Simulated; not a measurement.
The reference is CdGeAs2 in the chalcopyrite structure (space group I-42d, No. 122).

```
CdGeAs2
1.0
   -3.02366     3.02366     5.74486
    3.02366    -3.02366     5.74486
    3.02366     3.02366    -5.74486
Cd Ge As
2 2 4
Direct
  0.75000   0.25000   0.50000
  0.00000   0.00000   0.00000
  0.25000   0.75000   0.50000
  0.50000   0.50000   0.00000
  0.15172   0.12500   0.52672
  0.59828   0.62500   0.47328
  0.37500   0.84828   0.97328
  0.87500   0.40172   0.02672
```

Cartesian axes are those of the cell as printed.

Level of theory: Kohn–Sham DFT with the PBE functional, run with PAW and 420 eV plane waves, no spin-orbit coupling.

Modification: tensor shear ε_xy = −2.80 % (engineering shear γ = -0.0560); the atoms relax in the strained cell.

Task: Predict the stress tensor and what it implies for the stiffness.

Result: Stress of the strained cell less that of the base (GPa, compression positive):
```
   0.10    1.95    0.00
   1.95    0.10    0.00
   0.00    0.00   -0.03
```

Then −Δσ/γ with γ = 2ε = -0.0560 gives secant stiffness values (nonlinear terms included at this strain): C66 ≈ 35 GPa.

As a check, the harmonic strain energy −½ V₀ Δσ:ε is 8.9 meV/atom; the computed energy rise is 8.9 meV/atom.

Stability against distortions was not tested.
